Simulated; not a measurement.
Consider CsSnI3 in the cubic perovskite structure (space group Pm-3m, No. 221; a = 6.271 Å). Axes: x, y, z lie along the cube axes.

All numbers come from PBE (PAW, spin-orbit coupling left out).

Perturbation: the cell is scaled by 0.9760 in all directions, atoms relaxed at fixed cell.

Question: Predict the stress tensor and what it implies for the stiffness.

Answer: Stress of the strained cell less that of the base (GPa, compression positive):
```
   1.36    0.00    0.00
   0.00    1.36    0.00
   0.00    0.00    1.36
```

Then B = −ΔP/(ΔV/V₀) with ΔV/V₀ = -0.0703 gives secant stiffness values (nonlinear terms included at this strain): B ≈ 19 GPa.

As a check, the harmonic strain energy −½ V₀ Δσ:ε is 15 meV/atom; the computed energy rise is 16 meV/atom.

Stability against distortions was not tested. Many cubic perovskites are stable only at high temperature; tilts and polar distortions were not tested.
